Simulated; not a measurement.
System: CoP (Pnma, No. 62). Method: PBE-D4 (plane waves, PAW).

Run with plane-wave cutoff 500 eV, no spin polarisation, scalar-relativistic PAW data made under PBE.

Computed at the level's own relaxed cell.

**Question.** Estimate the volume per atom that the calculation returns.

**Answer.** 
- volume per atom = 11.12 Å³/atom

Computed values are for the static lattice.
